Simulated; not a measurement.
Where the default PAW files enter, the runs use the earlier of the program's two default sets.

Input:

```xyz
2
Lattice="3.8493 0.0000 0.0000 0.0000 3.8493 0.0000 1.9246 -1.9246 2.7218" Properties=species:S:1:pos:R:3 pbc="T T T"
Si     3.8493     1.9246     1.3609
Si     0.0000     0.0000     0.0000
```

Space group of this cell: Fd-3m, diamond. The cell is taken as given.

Level of theory: r2SCAN (plane waves, PAW).

The current runs along the normal of the first two printed vectors; no spin-orbit coupling. Scaled by the factor s: all lengths (ions clamped). Meshes 12×12×12 and 8×8 across the current in all rows.

| s | mean pressure (GPa) | band gap (eV) |
|---|---|---|
| 0.98 | 6.7 | 0.66 |
| 1.00 | 0.0 | 0.77 |
| 1.02 | -5.1 | ? |

### Question
Take the slope of the band gap against ln s from the two given rows, extrapolate to s = 1.02, and say what the run there gives.

### Answer
Slope = (0.66 − 0.77) / ln 0.98 = 5.44 eV. The line gives 0.77 + (5.44) × ln 1.02 = 0.88 eV. The run gives 0.87 eV, about 0.01 eV under the line.
